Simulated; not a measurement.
This input is the reference run, InP in the zinc blende structure (space group F-43m, No. 216), computed with plane-wave PAW DFT at the PBEsol level (420 eV), no spin-orbit coupling:

Input:
```yaml
crystal:
  lattice:
    - [0, 2.9392172977, 2.9392172977]
    - [2.9392172977, 0, 2.9392172977]
    - [2.9392172977, 2.9392172977, 0]
  atoms:
    - { symbol: In, position: [0, 0, 0] }
    - { symbol: P, position: [0.25, 0.25, 0.25] }
basis: { ecutwfc: 420, ecutrho_ratio: 4, xc_grid: 2, fft_grid_basis: typed }
kpoints: { mp_grid: { grid: [10, 10, 10] } }
hamiltonian:
  xc: pbesol
  dispersion: none
  pseudopotentials: { kind: paw }
scf: { occupations: { method: fermi_dirac, width: 0.05 }, convergence: { dr2_threshold: 0.0000000002 } }
output: { forces: true, stress: true }
checkpoint: { write: state.ck, write_every: 1000 }
```

Problem. Write the input for this change: uniaxial strain ε_zz = −0.50 %, all other strain components held at zero, atoms relaxed at fixed cell.

Solution. 
Input:
```yaml
crystal:
  lattice:
    - [0, 2.9392172977, 2.9245212112]
    - [2.9392172977, 0, 2.9245212112]
    - [2.9392172977, 2.9392172977, 0]
  atoms:
    - { symbol: In, position: [0, 0, 0] }
    - { symbol: P, position: [0.25, 0.25, 0.25] }
basis: { ecutwfc: 420, ecutrho_ratio: 4, xc_grid: 2, fft_grid_basis: typed }
kpoints: { mp_grid: { grid: [10, 10, 10] } }
hamiltonian:
  xc: pbesol
  dispersion: none
  pseudopotentials: { kind: paw }
scf: { occupations: { method: fermi_dirac, width: 0.05 }, convergence: { dr2_threshold: 0.0000000002 } }
relax: { f_tol: 0.005, max_steps: 50 }
output: { forces: true, stress: true }
checkpoint: { write: state.ck, write_every: 1000 }
```
This is the input that was run.

No phonon test of stability was made.
